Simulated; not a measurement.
Reference: BeSe (F-43m), r2SCAN with spin-orbit coupling, rigid bands (plane waves, PAW); axes and stresses refer to this cell.

```yaml
crystal:
  lattice:
    - [0.00000, 2.58108, 2.58108]
    - [2.58108, 0.00000, 2.58108]
    - [2.58108, 2.58108, 0.00000]
  atoms:
    - { symbol: Be, position: [0.00000, 0.00000, 0.00000] }
    - { symbol: Se, position: [0.25000, 0.25000, 0.25000] }
```

The hole conductivity mass is 0.59 mₑ. The Seebeck coefficient, p-type 1e19 cm⁻³ is 295 μV/K and the band gap comes out as 2.98 eV.

Problem. Change: biaxial stress xx = yy = -1 GPa (compression positive). What happens to hole conductivity mass, Seebeck coefficient, p-type 1e19 cm⁻³, band gap?

Solution. hole conductivity mass increases to 0.61 mₑ; Seebeck coefficient, p-type 1e19 cm⁻³ decreases to 283 μV/K; band gap moves little, to 2.92 eV.

Problem. Change: biaxial stress xx = yy = 1 GPa (compression positive). What happens to hole conductivity mass, Seebeck coefficient, p-type 1e19 cm⁻³, band gap?

Solution. hole conductivity mass rises to 0.61 mₑ; Seebeck coefficient, p-type 1e19 cm⁻³ falls to 285 μV/K; band gap moves little, to 2.92 eV.

Problem. Change: biaxial stress xx = yy = 2 GPa (compression positive). What happens to hole conductivity mass, Seebeck coefficient, p-type 1e19 cm⁻³, band gap?

Solution. hole conductivity mass shrinks to 0.57 mₑ; Seebeck coefficient, p-type 1e19 cm⁻³ decreases to 256 μV/K; band gap drops to 2.85 eV.

Problem. Change: uniaxial stress zz = -1 GPa (compression positive). What happens to hole conductivity mass, Seebeck coefficient, p-type 1e19 cm⁻³, band gap?

Solution. hole conductivity mass goes up to 0.61 mₑ; Seebeck coefficient, p-type 1e19 cm⁻³ moves little, to 286 μV/K; band gap moves little, to 2.94 eV.

Problem. Change: uniaxial stress zz = -2 GPa (compression positive). What happens to hole conductivity mass, Seebeck coefficient, p-type 1e19 cm⁻³, band gap?

Solution. hole conductivity mass moves little, to 0.58 mₑ; Seebeck coefficient, p-type 1e19 cm⁻³ drops to 260 μV/K; band gap moves little, to 2.90 eV.

Problem. Change: uniaxial stress zz = 1 GPa (compression positive). What happens to hole conductivity mass, Seebeck coefficient, p-type 1e19 cm⁻³, band gap?

Solution. hole conductivity mass moves little, to 0.60 mₑ; Seebeck coefficient, p-type 1e19 cm⁻³ decreases to 282 μV/K; band gap falls to 2.89 eV.

Masses are for dilute carriers at 300 K, harmonic means over directions unless an axis is named. Seebeck coefficients are for the stated density at 300 K, with one relaxation time for all states and whether or not that doping can be reached. Stresses and pressures are the targets of the relaxation.  The structure type is held under load, also where the real crystal would transform.
